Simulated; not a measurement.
# Effect of Ga on a N site (antisite), symmetric start on GaN

The parent structure is an 8-atom supercell of GaN in the wurtzite structure (space group P6_3mc, No. 186; a = 3.183 Å, c = 5.184 Å) at its relaxed geometry.

Perturbation: a neutral Ga on a N site (antisite), symmetric start, atoms relaxed at fixed cell.

Computed with r2SCAN, PAW, 500 eV (no SOC), earlier PAW set. k-mesh 5×8×5 (Γ-centred); smearing 0.01 eV (Fermi–Dirac).

```tsv
quantity	base	changed	shift
pressure	0.0 GPa	36.8 GPa	+36.8 GPa
energy gained by relaxation	–	4.15 eV	–
largest displacement of a host atom from its site in the perfect cell	–	0.52 Å	–
shift of the substituted atom off its lattice site	–	0.26 Å	–
```

Final structure:

```xyz
8
Lattice="4.7749 -2.7568 0.0000 1.5916 2.7568 0.0000 0.0000 0.0000 5.1839" Properties=species:S:1:pos:R:3 pbc="T T T"
Ga     1.4790     0.9840     0.4609
Ga     4.7205     0.9504    -0.1355
Ga     4.6617    -0.8536     2.4490
Ga     3.4783     1.6675     2.3985
Ga     1.6166     0.9045     3.4163
N      4.9137     0.8388     3.1989
N      4.5774    -0.8049     0.5840
N      3.2025     1.8268     0.5916
```

Displacements are counted after taking out the host atoms' common (median) shift. The cell is small, so the values are those of an ordered compound at a high defect concentration; dilute-limit values will differ. The mesh was chosen for an insulator and is coarse for the gapless case. The defect started on the symmetric site and kept its symmetry, so it may sit on a saddle. Starting moments died away, wholly or in part, for Ga on a N site (antisite); another magnetic solution may exist. The defect cell is spin-polarised and ends with 0.1 μB.
